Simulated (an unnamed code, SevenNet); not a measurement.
A15 V₃Si (cubic form, which distorts at low temperature), formation enthalpy

Reference value: -0.481 ± 0.02 eV/atom (measured, 298 K, copied from a table, unchecked, not corrected to a static lattice; as tabulated in Wang et al. (2021), doi:10.1038/s41598-021-94550-5).

```json
[
 {"level (code)": "SevenNet-l3i5", "value (eV/atom)": "-0.456", "difference (eV/atom)": "+0.025"},
 {"level (code)": "LDA (unnamed code)", "value (eV/atom)": "-0.512", "difference (eV/atom)": "-0.031"},
 {"level (code)": "PBE (unnamed code)", "value (eV/atom)": "-0.465", "difference (eV/atom)": "+0.016"},
 {"level (code)": "PBEsol-D3(BJ) (unnamed code)", "value (eV/atom)": "-0.563", "difference (eV/atom)": "-0.082"},
 {"level (code)": "PBE0 (unnamed code)", "value (eV/atom)": "-0.573", "difference (eV/atom)": "-0.092"}
]
```

Any of these levels can be the nearest once the reference is moved by up to 0.100 eV/atom (a margin picked here for doubts on the reference and the settings, and for temperature and zero-point motion) and values within 0.010 eV/atom count as equal.

The measured value isn't corrected to a static lattice, so vibrations enter the comparison.  LDA, PBE, PBEsol-D3(BJ), PBE0: symmetry holds this phase in the static calculation, where it need not be a minimum. PBE: the magnetic order was assumed, not searched for or taken from measurement. PBE0: the run has no spin polarisation, so it can have missed a magnetic state. Each level is taken at its own relaxed cell. Cutoffs and k meshes differ between the levels. The unnamed code's density-functional and Hartree–Fock values are scalar-relativistic unless marked +SOC, with PAW data made under PBE.

Machine-learned potentials (SevenNet-l3i5) are trained on DFT data: a solid inside that data is no test of them.

Differences are worked out from the printed values.

The unnamed code is an electronic-structure program.
